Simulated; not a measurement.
## Band gap of GeS₂ (I-42d, No. 122, 6 atoms in the cell; start mp-7582) at several levels of theory

No measured value is used here.

```
level (code)         value (eV)  cell (Å³/atom)
-------------------  ----------  --------------
LDA               2.08           22.01
PBE               2.53           25.52
PBEsol            2.37           23.48
PBE-D3(BJ)        2.26           23.03
PBE-D4            2.23           22.89
```

Computed values are for a static lattice. Spin–orbit coupling is included only where a level's name says +SOC; with heavier elements it mostly lowers gaps and can invert bands.  LDA, PBE, PBEsol, PBE-D3(BJ), PBE-D4: the gap is read on the k mesh or supercell of the run alone and can be too large. LDA, PBE, PBEsol, PBE-D3(BJ), PBE-D4: the relaxation could not lower the start's symmetry, so the cell can be a saddle point above a distorted one. Each level is taken at its own relaxed cell. The program's density-functional and Hartree–Fock values are scalar-relativistic unless marked +SOC, with PAW data made under PBE.

A start named mp-… is a Materials Project structure, which need not be a measured phase.

The program is an electronic-structure code.
